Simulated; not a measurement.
Nb₂O₅ (C2/m, No. 12, 7 atoms in the cell; start mp-1595), treated with PBEsol (plane waves, PAW).

Settings: plane-wave cutoff 500 eV, 10×10×10 k mesh, gaussian smearing 0.02 eV, no spin polarisation, scalar-relativistic PAW data made under PBE.

Cell (relaxed at this level):

```
Nb2O5
1.0
    6.43413    -1.91025     0.01037
    6.43413     1.91025     0.01037
   -0.05175     0.00000     3.95775
Nb O
2 5
Direct
  0.85338   0.85338   0.93765
  0.14662   0.14662   0.06235
  0.85112   0.85112   0.48673
  0.14888   0.14888   0.51327
  0.00000   0.00000   0.00000
  0.68483   0.68483   0.00375
  0.31517   0.31517   0.99625
```

Q: Estimate the band gap that the calculation returns.

A: 
- band gap = 2.17 eV (on the SCF k mesh)

Note: the relaxation could not lower the start's symmetry, so the cell can be a saddle point above a distorted one.

Spin–orbit coupling is not included.

Computed values are for the static lattice.

Computing time: around 5 core-minutes (rough).

A start named mp-… is a Materials Project structure, which need not be a measured phase.
